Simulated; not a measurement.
Cells marked so need not be the phases stable at ambient conditions, and some may be hypothetical.

By PBEsol, each system below comes out a metal.

Ballistic conductance counts the channels of both spins, as a mean over 0.1 eV about the Fermi level; spin-orbit coupling is left out.

A. BiPt (P6_3/mmc, NiAs type, not sure to be the ambient phase, 4 atoms a cell, 23.0 Å³ an atom, -2 GPa at this level), current normal to (100)
B. Ti2GaC (P6_3/mmc, not sure to be the ambient phase, 8 atoms a cell, 13.6 Å³ an atom, -4 GPa at this level), current normal to (001)
C. Fe3Pt (Pm-3m, Cu3Au type, not sure to be the ambient phase, 8 atoms a cell, 12.7 Å³ an atom, -4 GPa at this level), current normal to (001), imposed ferromagnetic order

Problem. Order them by ballistic conductance per area (highest first) at the level PBEsol.

Solution. C (1.1 × 10¹⁵ S/m²), A (0.80 × 10¹⁵ S/m²), B (0.18 × 10¹⁵ S/m²)
